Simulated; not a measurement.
```yaml
crystal:
  lattice:
    - [2.66752, 0.00000, 0.00000]
    - [-1.33376, 2.31014, 0.00000]
    - [0.00000, 0.00000, 33.21900]
  atoms:
    - { symbol: Ru, position: [0.33333, 0.66667, 0.27271] }
    - { symbol: Ru, position: [0.66667, 0.33333, 0.33566] }
    - { symbol: Ru, position: [0.33333, 0.66667, 0.40020] }
    - { symbol: Ru, position: [0.66667, 0.33333, 0.46440] }
    - { symbol: Rh, position: [0.33333, 0.66667, 0.52980] }
    - { symbol: Rh, position: [0.00000, 0.00000, 0.59699] }
    - { symbol: Rh, position: [0.66667, 0.33333, 0.66263] }
    - { symbol: Rh, position: [0.33333, 0.66667, 0.72806] }
```

Level of theory: PBE+D3(BJ) (plane waves to 420 eV, PAW). No spin–orbit coupling; the runs are not spin-polarised. Its k-point mesh 18×18×1, Fermi–Dirac width 0.05 eV. A dipole correction is on.

Task: Name the layers and their stacking, and give its binding.

Result: Rh-slab (1×1) on Ru-slab (1×1), started at antiparallel, shifted by (1/3,2/3) (facing atoms over hollows or bridges; layers strained to one cell); the local minimum reached from a spacing of 2.3 Å, and another start can end elsewhere.
- step of the vacuum level across the stack (top less bottom) = +0.13 eV
- in-plane strain of Rh-slab against the same thin slab relaxed alone = +0.4 %
- interaction energy of the frozen layers = -400.1 meV/Å²
- interaction energy without the D3 term at this geometry = -290.2 meV/Å²
- work functions of the lower and upper faces = 5.04 and 5.18 eV
